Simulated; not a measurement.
Base system: MoSe2 in the 2H-MoS2 type structure (space group P6_3/mmc, No. 194; a = 3.305 Å, c = 13.091 Å; layered, stacked along the Cartesian z axis).

Computed with r2SCAN+rVV10 (PAW; 500 eV plane waves; no spin-orbit coupling), earlier PAW set.

For the base:

```
Property            Value
---------------  --------
Volume per atom  20.64 Å³
Band gap          0.98 eV
```

Perturbation: the layers are restacked (two layers a cell, second turned by 180° and shifted by a/√3 one way, start P6_3/mmc; a/√3 is a third of the long diagonal of a hexagonal layer's cell, and shifts in brackets are in units of the in-plane vectors) and relaxed.

Starting cell:

```yaml
crystal:
  lattice:
    - [-1.65246, -2.86214, 0.00000]
    - [-1.65246, 2.86214, 0.00000]
    - [0.00000, 0.00000, -13.09141]
  atoms:
    - { symbol: Se, position: [0.66667, 0.33333, 0.00000] }
    - { symbol: Mo, position: [0.33333, 0.66667, 0.87343] }
    - { symbol: Se, position: [0.66667, 0.33333, 0.74686] }
    - { symbol: Se, position: [0.66667, 0.33333, 0.50000] }
    - { symbol: Mo, position: [0.00000, 0.00000, 0.37343] }
    - { symbol: Se, position: [0.66667, 0.33333, 0.24686] }
```

### Question
Estimate the effect on the volume per atom.

### Answer
The volume per atom goes up by 1.80 Å³ to 22.44 Å³.

### Question
How does this affect the band gap?

### Answer
The band gap grows by 0.344 eV, from 0.98 eV to 1.33 eV.

### Question
Predict the new energy relative to the base.

### Answer
The energy goes up by 26 meV/atom.

Stability against distortions was not tested.
